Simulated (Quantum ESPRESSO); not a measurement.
Quantum ESPRESSO run on TiO₂ (Pbca, 24 atoms in the cell): self-consistent single point.

Computed with PBE, SSSP 1.1.2 efficiency (PBE) pseudopotentials (plane waves; Quantum ESPRESSO).

```
TiO2
1.0
    5.14912     0.00000     0.00000
    0.00000     9.19420     0.00000
    0.00000     0.00000     5.45912
Ti O
8 16
Cartesian
  0.71012   3.41132   2.19773
  4.43900   5.78288   3.26139
  1.86444   5.78288   4.92729
  3.28468   3.41132   0.53183
  3.28468   1.18578   3.26139
  1.86444   8.00842   2.19773
  4.43900   8.00842   0.53183
  0.71012   1.18578   4.92729
  2.39285   2.47977   2.12900
  2.75627   6.71443   3.33012
  0.18171   6.71443   4.85856
  4.96741   2.47977   0.60056
  4.96741   2.11733   3.33012
  0.18171   7.07687   2.12900
  2.75627   7.07687   0.60056
  2.39285   2.11733   4.85856
  4.20493   0.09636   4.64675
  0.94419   9.09784   0.81237
  3.51875   9.09784   1.91719
  1.63037   0.09636   3.54193
  1.63037   4.50074   0.81237
  3.51875   4.69346   4.64675
  0.94419   4.69346   3.54193
  4.20493   4.50074   1.91719
```

Reference input (self-consistent single point, DFT, PBE, plane waves, SSSP 1.1.2 efficiency (PBE) pseudopotentials): ecutwfc = 55 Ry; ecutrho = 440 Ry; occupations = smearing; smearing = fermi-dirac; degauss = 0.000734986 Ry; potentials = {Ti: ti_pbe_v1.4.uspp.F.UPF, O: O.pbe-n-kjpaw_psl.0.1.UPF}; K_POINTS = automatic 3 2 3 0 0 0; conv_thr = 1e-10 Ry. This run's input differs from it in these lines:

```diff
@@ -19,3 +19,3 @@
 &electrons
-    conv_thr = 1.0d-10
+    conv_thr = 7.3e-04
 /
```

Output, abridged:

```
     Self-consistent Calculation

     iteration #  1     ecut=    55.00 Ry     beta= 0.70

     negative rho (up, down):  1.711E-02 0.000E+00

     total energy              =   -1620.64815464 Ry
     estimated scf accuracy    <       5.14124874 Ry

     iteration #  2     ecut=    55.00 Ry     beta= 0.70

     negative rho (up, down):  6.433E-03 0.000E+00

     total energy              =   -1608.07593641 Ry
     estimated scf accuracy    <     116.93510027 Ry

     iteration #  3     ecut=    55.00 Ry     beta= 0.70

     negative rho (up, down):  6.801E-03 0.000E+00

     total energy              =   -1623.88285554 Ry
     estimated scf accuracy    <       1.35925581 Ry

   [... 4 blocks of this kind left out ...]

     iteration #  8     ecut=    55.00 Ry     beta= 0.70

     negative rho (up, down):  8.784E-03 0.000E+00

     total energy              =   -1623.73364406 Ry
     estimated scf accuracy    <       0.00079824 Ry

     iteration #  9     ecut=    55.00 Ry     beta= 0.70

     negative rho (up, down):  8.746E-03 0.000E+00
     End of self-consistent calculation

     the Fermi energy is     8.6545 ev

!    total energy              =   -1623.73376208 Ry
     estimated scf accuracy    <       0.00002659 Ry
     smearing contrib. (-TS)   =       0.00000000 Ry
     internal energy E=F+TS    =   -1623.73376208 Ry

     convergence has been achieved in   9 iterations

     negative rho (up, down):  8.746E-03 0.000E+00

     Forces acting on atoms (cartesian axes, Ry/au):

     atom    1 type  1   force =     0.00158018    0.00010162    0.00352267
     atom    2 type  1   force =    -0.00158018   -0.00010162   -0.00352267
     atom    3 type  1   force =    -0.00158018   -0.00010162    0.00352267
     atom    4 type  1   force =     0.00158018    0.00010162   -0.00352267
     atom    5 type  1   force =     0.00158018   -0.00010162   -0.00352267
   [... lines left out ...]
     Total force =     0.016198     Total SCF correction =     0.005122
   [... lines left out ...]

     negative rho (up, down):  8.746E-03 0.000E+00
          total   stress  (Ry/bohr**3)                   (kbar)     P=       46.24
   0.00031691   0.00000000   0.00000000           46.62        0.00        0.00
   0.00000000   0.00031197   0.00000000            0.00       45.89        0.00
   0.00000000   0.00000000   0.00031413            0.00        0.00       46.21

   JOB DONE.
```

The run converged in 9 iterations. Against the reference run the free energy is nearly the same (within 1 meV/atom), the pressure goes from 3.48 to 4.62 GPa, the largest force stays at 0.099 eV/Å and the gap on the mesh hardly changes (2.293 to 2.295 eV). The full log also holds: “SCF correction compared to forces is large: reduce conv_thr to get better values”.

The starting cell comes from a database of computed structures (which also holds hypothetical and non-ambient phases and stackings), without a prior relaxation at this level. With a pressure of 3.48 GPa in the tightly converged reference run, the cell is away from its equilibrium volume at this level; the higher pressure here comes from the loose SCF threshold.

Cost on one core of a shared machine: roughly 7 min.
